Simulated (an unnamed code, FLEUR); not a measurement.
An unnamed-code input for a self-consistent single point of BaAlGe (P-6m2, 3 atoms in the cell) (DFT, PBEsol, plane waves, PAW files made with PBE):

Unnamed-code input:
```yaml
# BaAlGe
crystal:
  lattice:
    - [4.437496, 0.000000, 0.000000]
    - [-2.218748, 3.842984, 0.000000]
    - [0.000000, 0.000000, 5.329712]
  atoms:
    - { symbol: Ba, position: [0.000000, 0.000000, 0.000000] }
    - { symbol: Al, position: [0.666667, 0.333333, 0.500000] }
    - { symbol: Ge, position: [0.333333, 0.666667, 0.500000] }
kpoints:
  mp_grid:
    grid: [6, 6, 4]
hamiltonian:
  xc: pbesol
  pseudopotentials:
    paw: { folder: ./paw }
    kind: paw
scf:
  occupations:
    method: fermi_dirac
    width: 0.1
output:
  forces: true
  eigenvalues: true
  stress: true
```

**Question.** Translate this input to FLEUR.

**Answer.** This is the input that was run; spellings and numerical settings could be chosen otherwise.

Input of the input generator:

```
BaAlGe
&input film=f /
4.4374958469 0.0000000355 0.0000000000
-2.2187479542 3.8429841148 0.0000000000
0.0000000000 0.0000000000 5.3297120000
1.8897261246
1.0 1.0 1.0

3
56 0.0000000000 0.0000000000 -0.0000000000
13 0.6666666667 0.3333333333 0.5000000000
32 0.3333333333 0.6666666667 0.5000000000

&comp jspins=1 /
&exco xctyp='PBEs' /
&kpt div1=6 div2=6 div3=4 gamma=t /
&end /
```

```xml
<?xml version="1.0" encoding="UTF-8" standalone="no"?>
<fleurInput fleurInputVersion="0.39">
   <comment>
      BaAlGe                                                                                              
   </comment>
   <calculationSetup>
      <cutoffs Kmax="4.6" Gmax="18.4" GmaxXC="18.4" numbands="0"/>
      <scfLoop itmax="60" minDistance="0.00001" maxIterBroyd="15" imix="Anderson" alpha="0.05" precondParam="0.0" spinf="2.0"/>
      <coreElectrons ctail="T" frcor="F" kcrel="0" coretail_lmax="0"/>
      <xcFunctional name="PBEs" relativisticCorrections="F"/>
      <magnetism jspins="1"/>
      <soc l_soc="F" theta="0.0" phi="0.0" spav="F"/>
      <expertModes spex="0" secvar="F"/>
      <geometryOptimization l_f="T" forcealpha="1.0" forcemix="BFGS" epsdisp="0.00001" epsforce="0.00001"/>
      <ldaU l_linMix="F" mixParam="0.05" spinf="1.0"/>
   </calculationSetup>
   <cell>
      <bzIntegration valenceElectrons="27.0" mode="hist" fermiSmearingEnergy="0.00367493">
         <kPointListSelection listName="default-1"/>
         <!-- k-points included here -->
         <xi:include xmlns:xi="http://www.w3.org/2001/XInclude" href="kpts.xml"> </xi:include>
      </bzIntegration>
      <!-- symmetry operations included here -->
      <xi:include xmlns:xi="http://www.w3.org/2001/XInclude" href="sym.xml"> </xi:include>
      <bulkLattice scale="1.0">
         <bravaisMatrix>
            <row-1>    8.3856518296909321     0.0000000670852774     0.0000000000000000</row-1>
            <row-2>   -4.1928259729545436     7.2621874781603655     0.0000000000000000</row-2>
            <row-3>    0.0000000000000000     0.0000000000000000    10.0716960029941145</row-3>
         </bravaisMatrix>
      </bulkLattice>
   </cell>
   <atomSpecies>
      <species name="Barium (Ba)" element="Ba" atomicNumber="56">
         <mtSphere radius="2.63" gridPoints="925" logIncrement="0.014"/>
         <atomicCutoffs lmax="10" lnonsphr="8"/>
         <electronConfig flipSpins="F">
            <coreConfig>(1s1/2) (2s1/2) (2p1/2) (2p3/2) (3s1/2) (3p1/2) (3p3/2) (4s1/2) (3d3/2) (3d5/2) (4p1/2) (4p3/2) (4d3/2) (4d5/2)</coreConfig>
            <valenceConfig>(5s1/2) (5p1/2) (5p3/2) (6s1/2)</valenceConfig>
         </electronConfig>
         <energyParameters s="6" p="6" d="5" f="4"/>
         <lo type="SCLO" l="0" n="5" eDeriv="0"/>
         <lo type="SCLO" l="1" n="5" eDeriv="0"/>
      </species>
      <species name="Aluminum (Al)" element="Al" atomicNumber="13">
         <mtSphere radius="1.74" gridPoints="615" logIncrement="0.018"/>
         <atomicCutoffs lmax="8" lnonsphr="6"/>
         <electronConfig flipSpins="F">
            <coreConfig>(1s1/2) (2s1/2) (2p1/2) (2p3/2)</coreConfig>
            <valenceConfig>(3s1/2) (3p1/2) (3p3/2)</valenceConfig>
            <stateOccupation state="(3p1/2)" spinUp="0.1666666666667" spinDown="0.1666666666667"/>
            <stateOccupation state="(3p3/2)" spinUp="0.3333333333333" spinDown="0.3333333333333"/>
         </electronConfig>
         <energyParameters s="3" p="3" d="3" f="4"/>
      </species>
      <species name="Germanium (Ge)" element="Ge" atomicNumber="32">
         <mtSphere radius="2.63" gridPoints="925" logIncrement="0.014"/>
         <atomicCutoffs lmax="10" lnonsphr="8"/>
         <electronConfig flipSpins="F">
            <coreConfig>(1s1/2) (2s1/2) (2p1/2) (2p3/2) (3s1/2) (3p1/2) (3p3/2)</coreConfig>
            <valenceConfig>(4s1/2) (3d3/2) (3d5/2) (4p1/2) (4p3/2)</valenceConfig>
            <stateOccupation state="(4p1/2)" spinUp="0.3333333333333" spinDown="0.3333333333333"/>
            <stateOccupation state="(4p3/2)" spinUp="0.6666666666667" spinDown="0.6666666666667"/>
         </electronConfig>
         <energyParameters s="4" p="4" d="3" f="4"/>
         <lo type="HELO" l="2" n="4" eDeriv="0"/>
      </species>
   </atomSpecies>
   <atomGroups>
      <atomGroup species="Barium (Ba)">
         <relPos label="                   1">.0000000000 .0000000000 .0000000000</relPos>
         <force calculate="T" relaxXYZ="TTT"/>
      </atomGroup>
      <atomGroup species="Aluminum (Al)">
         <relPos label="                   2">-1.000/3.000 1.000/3.000 1.000/2.000</relPos>
         <force calculate="T" relaxXYZ="TTT"/>
      </atomGroup>
      <atomGroup species="Germanium (Ge)">
         <relPos label="                   3">1.000/3.000 -1.000/3.000 1.000/2.000</relPos>
         <force calculate="T" relaxXYZ="TTT"/>
      </atomGroup>
   </atomGroups>
   <output dos="F" band="F" slice="F">
      <checks vchk="F" cdinf="F"/>
      <bandDOS minEnergy="-.5*Htr" maxEnergy="0.5*Htr" sigma="0.015" storeEVData="T"/>
      <vacuumDOS vacdos="F" integ="F" star="F" nstars="0" locx1="0.0" locy1="0.0" locx2="0.0" locy2="0.0" nstm="0" tworkf="0.0"/>
      <unfoldingBand unfoldBand="F" supercellX="1" supercellY="1" supercellZ="1"/>
      <plotting iplot="0" polar="F">
         <plot TwoD="T" vec1="  1.0  0.0  0.0" vec2="  0.0  1.0  0.0" vec3="  0.0  0.0  1.0" zero="  0.0  0.0  0.0" file="plot"/>
      </plotting>
      <chargeDensitySlicing numkpt="0" minEigenval="0.0" maxEigenval="0.0" nnne="0" pallst="F"/>
      <specialOutput eonly="F"/>
      <magneticCircularDichroism mcd="F" energyLo="-10.0" energyUp="0.0"/>
   </output>
  <!-- We include the file relax.xml here to enable relaxations (see documentation) -->
  <xi:include xmlns:xi="http://www.w3.org/2001/XInclude" href="relax.xml"> <xi:fallback/> </xi:include>
</fleurInput>
```

Basis settings and potentials, where a program has them, do not carry over. Nor does the request for the stress: this FLEUR input gives the energy and forces only. This input uses DFT, PBEsol, all-electron FLAPW (FLEUR), scalar-relativistic valence.

The starting cell comes from a database of computed structures (which also holds hypothetical and non-ambient phases and stackings), without a prior relaxation at this level. Its lattice was rescaled by a random factor within 2.5 % of one.
